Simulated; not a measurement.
# VBiO4, pressure series

The parent structure is VBiO$_{4}$ (space group I4_1/a, No. 88).

```yaml
crystal:
  lattice:
    - [-2.58313, 2.58313, 5.88971]
    - [2.58313, -2.58313, 5.88971]
    - [2.58313, 2.58313, -5.88971]
  atoms:
    - { symbol: Bi, position: [0.75000, 0.25000, 0.50000] }
    - { symbol: Bi, position: [0.00000, 0.00000, 0.00000] }
    - { symbol: V, position: [0.25000, 0.75000, 0.50000] }
    - { symbol: V, position: [0.50000, 0.50000, 0.00000] }
    - { symbol: O, position: [0.07894, 0.96643, 0.38920] }
    - { symbol: O, position: [0.57723, 0.68974, 0.61080] }
    - { symbol: O, position: [0.71643, 0.82723, 0.38749] }
    - { symbol: O, position: [0.43974, 0.32894, 0.61251] }
    - { symbol: O, position: [0.67106, 0.28357, 0.11080] }
    - { symbol: O, position: [0.17277, 0.56026, 0.88920] }
    - { symbol: O, position: [0.03357, 0.42277, 0.11251] }
    - { symbol: O, position: [0.31026, 0.92106, 0.88749] }
```

Cell and atoms are relaxed at each pressure.

Level of theory: PBE, without spin-orbit coupling.

| change | band gap | smallest direct gap | lattice parameter a |
|---|---|---|---|
| base | 2.25 eV | 2.28 eV | 5.166 Å |
| pressure −2 GPa | 2.29 eV | 2.31 eV | 5.189 Å |
| pressure −1 GPa | 2.27 eV | 2.29 eV | 5.177 Å |
| pressure 0.9 GPa | 2.23 eV | 2.26 eV | 5.156 Å |
| pressure 2.1 GPa | 2.20 eV | 2.25 eV | 5.143 Å |
| pressure 4.5 GPa | 2.14 eV | 2.21 eV | 5.119 Å |
| pressure 9 GPa | 2.04 eV | 2.13 eV | 5.077 Å |

With Bi present, leaving out spin-orbit coupling can change the band edges. Load acts through the strain it causes; cell and atoms are relaxed under it. Whether these cells are dynamically stable was not tested. Competing high-pressure phases were not computed. Seeded moments were not kept for the base. All final runs are without spin polarisation.
